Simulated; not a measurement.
Several settings converged on Tc₃Ir (P3m1, 8 atoms in the cell)

```xyz
8
Lattice="5.4792 0.0000 0.0000 -2.7396 4.7452 0.0000 0.0000 0.0000 4.3290" Properties=species:S:1:pos:R:3 pbc="T T T"
Tc     4.1617     0.7607     3.2467
Tc    -1.4221     3.9845     1.0822
Tc     1.4221     3.9845     1.0822
Tc     1.3176     0.7607     3.2467
Tc     2.7396     3.2238     3.2467
Tc     0.0000     1.5214     1.0822
Ir     2.7396     1.5817     1.1322
Ir     0.0000     3.1634     3.2467
```

Base method: PBEsol, default PAW files made with PBE (plane waves).

Base settings: basis.ecutwfc = 500 eV; kpoints.mp_grid.grid = 4 4 5; hamiltonian.xc = pbesol; hamiltonian.pseudopotentials = {kind: paw} (the program's default PAW files); scf.occupations.method = fermi_dirac; scf.occupations.width = 0.1 eV.

The count of work is k-points × plane waves × bands × iterations; it is no time. Core times come from one kind of shared machine, to one figure; runs under 30 s give none.

**The k-point mesh**

Only quantities that move along the ladder and can be compared are tabulated.

| kpoints.mp_grid.grid | free energy less the last step's (meV/atom) | pressure (GPa) | largest difference of a force vector from the last step's (eV/Å) | count of work / last | core time / last (rough) |
|---|---|---|---|---|---|
| 1 1 2 | 670.95 | 1.74 | 0.308 | 0.016 | – |
| 2 2 2 | -71.38 | -3.93 | 0.364 | 0.032 | – |
| 2 2 3 | -59.32 | -2.93 | 0.702 | 0.032 | – |
| 4 4 4 | 11.95 | -1.88 | 0.101 | 0.10 | – |
| 4 4 5 | 7.57 | -2.05 | 0.060 | 0.11 | – |
| 5 5 6 | -0.57 | -2.35 | 0.035 | 0.19 | – |
| 6 6 7 | 0.71 | -2.09 | 0.009 | 0.30 | 0.3 |
| 8 8 8 | -0.62 | -2.21 | 0.037 | 0.52 | 0.5 |
| 10 10 11 | 0.00 | -2.21 | 0.000 | 1.0 | 1 |

Coarsest kpoints.mp_grid.grid that holds the forces within 0.02 eV/Å: not settled: the last two steps still differ by 0.037 eV/Å, over half the tolerance, so the ladder does not show it.

Coarsest kpoints.mp_grid.grid that holds the free energy within 2 meV/atom of the last step, with all finer ones: 5 5 6, at 0.19 of the last step's count of work; the step before is off by 7.6 meV/atom.

Coarsest kpoints.mp_grid.grid that holds the pressure within 0.05 GPa of the last step, with all finer ones: 8 8 8; the step before is off by 0.12 GPa.

**The k-point mesh at a smearing width of 0.05 eV**

In this ladder: scf.occupations.width = 0.05 eV.

The second cell is the first with its lattice scaled by 0.98.

Only quantities that move along the ladder and can be compared are tabulated.

```csv
kpoints.mp_grid.grid,free energy less the last step's (meV/atom),energy of the compressed cell less the first (meV/atom),pressure (GPa),largest difference of a force vector from the last step's (eV/Å),count of work / last,core time / last (rough)
3 3 3,-12.96,48.56,-1.88,0.036,0.0098,–
4 4 4,16.19,47.59,-1.96,0.127,0.018,–
5 5 5,-3.15,45.22,-2.41,0.022,0.026,–
6 6 7,0.40,46.57,-2.19,0.043,0.052,0.06
9 9 10,-0.05,45.51,-2.34,0.021,0.14,0.2
11 11 12,0.00,45.44,-2.35,0.015,0.23,0.3
17 17 18,0.00,45.60,-2.33,0.000,1.0,1
```

Coarsest kpoints.mp_grid.grid that holds the free energy within 2 meV/atom of the last step, with all finer ones: 6 6 7, at 0.052 of the last step's count of work and about 0.06 of the last step's time; the step before is off by 3.2 meV/atom.

Coarsest kpoints.mp_grid.grid that holds the energy of the compressed cell less the first within 0.5 meV/atom of the last step, with all finer ones: 9 9 10, at 0.14 of the last step's count of work and about 0.2 of the last step's time; the step before is off by 0.97 meV/atom.

Coarsest kpoints.mp_grid.grid that holds the pressure within 0.2 GPa of the last step, with all finer ones: 5 5 5, at 0.026 of the last step's count of work; the step before is off by 0.37 GPa.

The energy difference between the two cells stays within 1 meV/atom of the last step's from 5 5 5 on, the total only from 6 6 7 on: on the meshes up to 5 5 5 much of the error is common to both cells and cancels. At 6 6 7 it no longer does: the difference is off by 0.97 meV/atom, the total by only 0.40.

**The width of Gaussian smearing**

In this ladder: kpoints.mp_grid.grid = 7 7 8; scf.occupations.method = gaussian.

Narrow widths need finer meshes than wide ones, so the last steps can hold mesh noise.

Only quantities that move along the ladder and can be compared are tabulated; pressure and forces are left out, as mesh noise rules them at narrow widths.

```tsv
scf.occupations.width	free energy less the last step's (meV/atom)	energy extrapolated to zero width less the last step's (meV/atom)
1 eV	-192.56	7.53
0.5 eV	-47.74	-4.87
0.3 eV	-18.01	-3.38
0.1 eV	0.00	0.00
```

Widest scf.occupations.width that holds the energy extrapolated to zero width within 2 meV/atom: not settled: the last two steps still differ by 3.4 meV/atom, over half the tolerance, so the ladder does not show it.

Widest scf.occupations.width that holds the free energy within 5 meV/atom: not settled: the last two steps still differ by 18 meV/atom, over half the tolerance, so the ladder does not show it.

The extrapolation to zero width removes most of the smearing's effect on the energy.

On the base run: the starting cell comes from a database of computed structures (which also holds hypothetical and non-ambient phases and stackings), without a prior relaxation at this level. Its lattice was rescaled by up to half a per cent. One atom was moved a little off its site on purpose. Spin polarisation is off. The program's pressure includes its estimate of the finite-basis (Pulay) stress.

Left out of this page: 2 runs of the series outside the window shown, repeating another row's setting, or not comparable.

Keys are those of the program.
